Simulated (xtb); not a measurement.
xtb 6.7.1, GFN1-xTB: Ge(Br)2(OEt)(NH2) (CC[O][Ge]([NH2])([Br])[Br]), 14 atoms. The geometry is a generated start, not checked to be a minimum at this level.

```yaml
run_flags: --grad
method: GFN1-xTB
"--acc": 1 (default)
"--etemp (K)": 300 (default)
basis_functions: 60
valence_electrons: 44
```

```xyz
14

C     -2.3204     0.6168    -0.0806
C     -1.2291    -0.2548     0.5181
O      0.0389     0.2567     0.1134
Ge     1.5336    -0.5896    -0.1714
N      2.7920     0.6940    -0.0404
Br     1.4361    -1.6739    -2.2333
Br     1.9294    -2.1687     1.4545
H     -3.2830     0.3185     0.3226
H     -2.1369     1.6576     0.1696
H     -2.3365     0.5155    -1.1637
H     -1.2737    -0.2263     1.6126
H     -1.3592    -1.2931     0.1920
H      3.7130     0.5175    -0.4179
H      2.4957     1.6299    -0.2755
```

One run each on 1 thread. Values of broydamp tried: 0.02, 0.05, 0.1, 0.2, 0.4 (default), 0.6, 0.8, 1.

### Question
How does the count of SCC iterations change with broydamp, and where is it least?

### Answer
Fewest SCC iterations: 0.4 (default) with 13. The count rises to 24 at 0.02. All converge to one solution.

| broydamp | SCC iterations | end |
|---|---|---|
| 0.02 | 24 | same solution |
| 0.05 | 20 | same solution |
| 0.1 | 17 | same solution |
| 0.2 | 15 | same solution |
| 0.4 (default) | 13 | same solution |
| 0.6 | 15 | same solution |
| 0.8 | 18 | same solution |
| 1 | 20 | same solution |
